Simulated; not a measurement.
BeCl₂ (Ibam, No. 72), treated with r²SCAN (plane waves, PAW).

Settings: plane-wave cutoff 560 eV, 10×10×10 k mesh, Fermi–Dirac smearing 0.01 eV, scalar-relativistic PAW data made under PBE.

Computed at the level's own relaxed cell.

**Question.** Estimate the band gap that the calculation returns.

**Answer.** 
band gap: 7.20 eV (on the SCF k mesh)

Note: the cell has widely spaced layers and the level no dispersion term, so their spacing and the moduli can rest on weak binding.
